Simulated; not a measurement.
ZrSe$_{2}$ (P-3m1), r2SCAN+D4 with spin-orbit coupling, rigid bands. Band gap 0.56 eV, N_c = 6.08e19 cm⁻³ and N_v = 1.72e19 cm⁻³ at 300 K, conductivity masses along y (a = (3.80, 0.00, 0.00) Å; b = (-1.90, 3.29, 0.00) Å; c = (0.00, 0.00, 6.27) Å) of 0.437 mₑ (electrons) and 0.415 mₑ (holes). Take k_BT = 0.02585 eV.

**Question.** Find the intrinsic carrier density and the intrinsic Fermi level.

**Answer.** n_i = √(N_c N_v) exp(−E_g/2k_BT) = 3.23e19 × exp(−10.83) = 6.4e14 cm⁻³. The level lies (k_BT/2) ln(N_v/N_c) = -16 meV from mid-gap (positive towards the conduction band). Each 0.1 eV added to the gap lowers n_i by a factor of 6.9.

**Question.** What built-in voltage has an abrupt junction with N_A = 1e16 and N_D = 1e18 cm⁻³, all dopants ionised?

**Answer.** V_bi = E_g/e − (k_BT/e) ln(N_c N_v/(N_A N_D)) = 0.56 − 0.02585 × 11.56 = 0.26 V, for the computed gap.

**Question.** A film of it is 3 nm thick, with its normal along y, so that the layers stand on edge (an ordinary film of this layered crystal has its normal along c, where the masses differ). Estimate the confinement energies in an infinite well.

**Answer.** ħ²π²/(2m t²) = 0.376 eV·nm²/(m/mₑ × t²) gives 95.6 meV for electrons and 101 meV for holes, so the gap would widen to about 0.76 eV. Finite barriers and nonparabolic bands lower this, and with several valleys or bands the heaviest mass along the normal sets the lowest level, not this average.

Rigid bands with the computed gap; masses take one relaxation time for all states. Geometry: cell and atoms relaxed with r2SCAN+D4.

Formula and space group known from diffraction (Crystallography Open Database), not checked to be the room-temperature form: ZrSe2 (P-3m1).
